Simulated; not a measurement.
The slab is alpha-Al2O3(0001), fully hydroxylated, (sqrt3 x sqrt3)R30 cell, 3 oxygen layers, lowest OH layer fixed; cell 8.3 x 8.3 Å at 120°; about 4 Å thick over the host's atoms, 18 atoms held. Method: PBE-D3(BJ) (plane waves to 420 eV, PAW). Sampling: 1x1x1 k points. The slab states were run without spin polarisation. No spin-orbit coupling. Slab thickness, cell and mesh are as stated and are not converged limits. All energies are electronic energies at 0 K, without vibrations. Each state was relaxed from one prepared geometry.

One HfCl4 a cell is brought to alpha-Al2O3(0001). Relaxed result near the molecule:

```
atom     x (Å)   y (Å)   z (Å)
------  ------  ------  ------
O(3)    -3.872   4.186   6.143
O(4)    -6.229   0.065   6.084
O(5)    -1.542   0.029   6.079
O(7)    -3.790   1.481   6.724
H(51)   -3.614   4.303   7.077
H(52)   -5.972   0.140   7.021
H(53)   -1.466  -0.016   7.051
H(54)   -1.497   4.951   7.047
H(55)   -4.313   2.290   6.489
H(56)   -6.765   2.854   7.095
Hf(a0)  -3.679   1.483   8.960
Cl(a1)  -6.005   0.932   8.979
Cl(a2)  -3.202   3.807   9.073
Cl(a3)  -1.869  -0.087   9.015
Cl(a4)  -3.722   1.379  11.308
```

Q: What is the adsorption energy against the free HfCl4 and the slab before, and how much of it is dispersion?

A: -1.17 eV (negative: bound); the D3 term gives -0.83 eV of it. Bonds to the surface: O(7)-Hf(a0) 2.24 Å.
